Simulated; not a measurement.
A structure of Ru-slab on HfO2(111)-slab (a run towards one local minimum of the spacing) (layers strained to one cell) off equilibrium:

```yaml
crystal:
  lattice:
    - [6.89994, 0.00000, 0.00000]
    - [-3.44997, 5.97553, 0.00000]
    - [0.00000, 0.00000, 33.90800]
  atoms:
    - { symbol: O, position: [0.00000, 0.00000, 0.26542] }
    - { symbol: O, position: [0.00000, 0.50000, 0.26542] }
    - { symbol: O, position: [0.50000, 0.00000, 0.26542] }
    - { symbol: O, position: [0.50000, 0.50000, 0.26542] }
    - { symbol: Hf, position: [0.16667, 0.33333, 0.28696] }
    - { symbol: Hf, position: [0.16667, 0.83333, 0.28696] }
    - { symbol: Hf, position: [0.66667, 0.33333, 0.28696] }
    - { symbol: Hf, position: [0.66667, 0.83333, 0.28696] }
    - { symbol: O, position: [0.33333, 0.16667, 0.30850] }
    - { symbol: O, position: [0.33333, 0.66667, 0.30850] }
    - { symbol: O, position: [0.83333, 0.16667, 0.30850] }
    - { symbol: O, position: [0.83333, 0.66667, 0.30850] }
    - { symbol: O, position: [0.16667, 0.33333, 0.35158] }
    - { symbol: O, position: [0.16667, 0.83333, 0.35158] }
    - { symbol: O, position: [0.66667, 0.33333, 0.35158] }
    - { symbol: O, position: [0.66667, 0.83333, 0.35158] }
    - { symbol: Hf, position: [0.33333, 0.16667, 0.37312] }
    - { symbol: Hf, position: [0.33333, 0.66667, 0.37312] }
    - { symbol: Hf, position: [0.83333, 0.16667, 0.37312] }
    - { symbol: Hf, position: [0.83333, 0.66667, 0.37312] }
    - { symbol: O, position: [0.00000, 0.00000, 0.39466] }
    - { symbol: O, position: [0.00000, 0.50000, 0.39466] }
    - { symbol: O, position: [0.50000, 0.00000, 0.39466] }
    - { symbol: O, position: [0.50000, 0.50000, 0.39466] }
    - { symbol: O, position: [0.33333, 0.16667, 0.43773] }
    - { symbol: O, position: [0.33333, 0.66667, 0.43773] }
    - { symbol: O, position: [0.83333, 0.16667, 0.43773] }
    - { symbol: O, position: [0.83333, 0.66667, 0.43773] }
    - { symbol: Hf, position: [0.00000, 0.00000, 0.45928] }
    - { symbol: Hf, position: [0.00000, 0.50000, 0.45928] }
    - { symbol: Hf, position: [0.50000, 0.00000, 0.45928] }
    - { symbol: Hf, position: [0.50000, 0.50000, 0.45928] }
    - { symbol: O, position: [0.16667, 0.33333, 0.48081] }
    - { symbol: O, position: [0.16667, 0.83333, 0.48081] }
    - { symbol: O, position: [0.66667, 0.33333, 0.48081] }
    - { symbol: O, position: [0.66667, 0.83333, 0.48081] }
    - { symbol: Ru, position: [0.19048, 0.23809, 0.54569] }
    - { symbol: Ru, position: [0.33333, 0.66667, 0.54569] }
    - { symbol: Ru, position: [0.47619, 0.09524, 0.54569] }
    - { symbol: Ru, position: [0.61905, 0.52381, 0.54569] }
    - { symbol: Ru, position: [0.76190, 0.95238, 0.54569] }
    - { symbol: Ru, position: [0.90476, 0.38095, 0.54569] }
    - { symbol: Ru, position: [0.04762, 0.80952, 0.54569] }
    - { symbol: Ru, position: [0.23810, 0.04762, 0.60866] }
    - { symbol: Ru, position: [0.38095, 0.47619, 0.60866] }
    - { symbol: Ru, position: [0.52381, 0.90476, 0.60866] }
    - { symbol: Ru, position: [0.66667, 0.33333, 0.60866] }
    - { symbol: Ru, position: [0.80952, 0.76190, 0.60866] }
    - { symbol: Ru, position: [0.95238, 0.19048, 0.60866] }
    - { symbol: Ru, position: [0.09524, 0.61905, 0.60866] }
    - { symbol: Ru, position: [0.19048, 0.23809, 0.67162] }
    - { symbol: Ru, position: [0.33333, 0.66667, 0.67162] }
    - { symbol: Ru, position: [0.47619, 0.09524, 0.67162] }
    - { symbol: Ru, position: [0.61905, 0.52381, 0.67162] }
    - { symbol: Ru, position: [0.76190, 0.95238, 0.67162] }
    - { symbol: Ru, position: [0.90476, 0.38095, 0.67162] }
    - { symbol: Ru, position: [0.04762, 0.80952, 0.67162] }
    - { symbol: Ru, position: [0.23810, 0.04762, 0.73459] }
    - { symbol: Ru, position: [0.38095, 0.47619, 0.73459] }
    - { symbol: Ru, position: [0.52381, 0.90476, 0.73459] }
    - { symbol: Ru, position: [0.66667, 0.33333, 0.73459] }
    - { symbol: Ru, position: [0.80952, 0.76190, 0.73459] }
    - { symbol: Ru, position: [0.95238, 0.19048, 0.73459] }
    - { symbol: Ru, position: [0.09524, 0.61905, 0.73459] }
```

Calculation: PBE+D3(BJ) (plane waves to 420 eV, PAW). No spin–orbit coupling; the runs are not spin-polarised. Its k-point mesh 6×6×1, Fermi–Dirac width 0.05 eV. A dipole correction is on.

Question: What forces act on the atoms (eV/Å, in the order given)?

Answer: 
| atom | Fx | Fy | Fz |
|---|---|---|---|
| O1 | 0.000 | 0.000 | -1.820 |
| O2 | 0.000 | 0.000 | -1.820 |
| O3 | 0.000 | 0.000 | -1.820 |
| O4 | 0.000 | 0.000 | -1.820 |
| Hf5 | 0.000 | -0.001 | 0.603 |
| Hf6 | -0.001 | 0.000 | 0.603 |
| Hf7 | 0.000 | 0.000 | 0.604 |
| Hf8 | 0.001 | 0.000 | 0.603 |
| O9 | -0.001 | 0.000 | 0.778 |
| O10 | 0.000 | 0.000 | 0.783 |
| O11 | 0.000 | 0.000 | 0.778 |
| O12 | 0.000 | 0.000 | 0.778 |
| O13 | 0.000 | -0.002 | -0.817 |
| O14 | -0.002 | 0.001 | -0.817 |
| O15 | 0.000 | 0.000 | -0.815 |
| O16 | 0.002 | 0.001 | -0.817 |
| Hf17 | 0.008 | 0.004 | -0.080 |
| Hf18 | 0.000 | 0.000 | -0.125 |
| Hf19 | -0.007 | 0.005 | -0.080 |
| Hf20 | -0.001 | -0.009 | -0.080 |
| O21 | 0.000 | 0.000 | 0.638 |
| O22 | 0.010 | -0.006 | 0.585 |
| O23 | -0.011 | -0.006 | 0.585 |
| O24 | 0.000 | 0.012 | 0.585 |
| O25 | 0.042 | -0.023 | -0.568 |
| O26 | 0.000 | 0.000 | -0.529 |
| O27 | -0.001 | 0.048 | -0.568 |
| O28 | -0.041 | -0.025 | -0.568 |
| Hf29 | 0.000 | 0.000 | 0.306 |
| Hf30 | -0.030 | 0.180 | 0.226 |
| Hf31 | 0.171 | -0.064 | 0.226 |
| Hf32 | -0.141 | -0.116 | 0.226 |
| O33 | 0.399 | -0.295 | 1.001 |
| O34 | -0.455 | -0.198 | 1.001 |
| O35 | 0.000 | 0.000 | 0.984 |
| O36 | 0.056 | 0.493 | 1.001 |
| Ru37 | -0.101 | 0.475 | -0.633 |
| Ru38 | 0.000 | 0.000 | 0.812 |
| Ru39 | 0.094 | 0.317 | 0.631 |
| Ru40 | 0.228 | -0.240 | 0.631 |
| Ru41 | -0.360 | -0.325 | -0.633 |
| Ru42 | -0.322 | -0.077 | 0.631 |
| Ru43 | 0.462 | -0.150 | -0.633 |
| Ru44 | 0.187 | 0.099 | -0.491 |
| Ru45 | 0.196 | 0.195 | -0.498 |
| Ru46 | -0.267 | 0.072 | -0.498 |
| Ru47 | 0.000 | 0.000 | 0.070 |
| Ru48 | -0.007 | -0.211 | -0.491 |
| Ru49 | -0.179 | 0.112 | -0.491 |
| Ru50 | 0.071 | -0.267 | -0.498 |
| Ru51 | 0.033 | -0.036 | 0.437 |
| Ru52 | 0.000 | 0.000 | 0.557 |
| Ru53 | 0.038 | 0.059 | 0.373 |
| Ru54 | 0.032 | -0.063 | 0.373 |
| Ru55 | 0.015 | 0.047 | 0.437 |
| Ru56 | -0.070 | 0.004 | 0.373 |
| Ru57 | -0.048 | -0.011 | 0.437 |
| Ru58 | 0.068 | 0.025 | -0.116 |
| Ru59 | -0.018 | 0.009 | -0.071 |
| Ru60 | 0.001 | -0.020 | -0.071 |
| Ru61 | 0.000 | 0.000 | -0.081 |
| Ru62 | -0.012 | -0.071 | -0.116 |
| Ru63 | -0.056 | 0.046 | -0.116 |
| Ru64 | 0.017 | 0.011 | -0.071 |
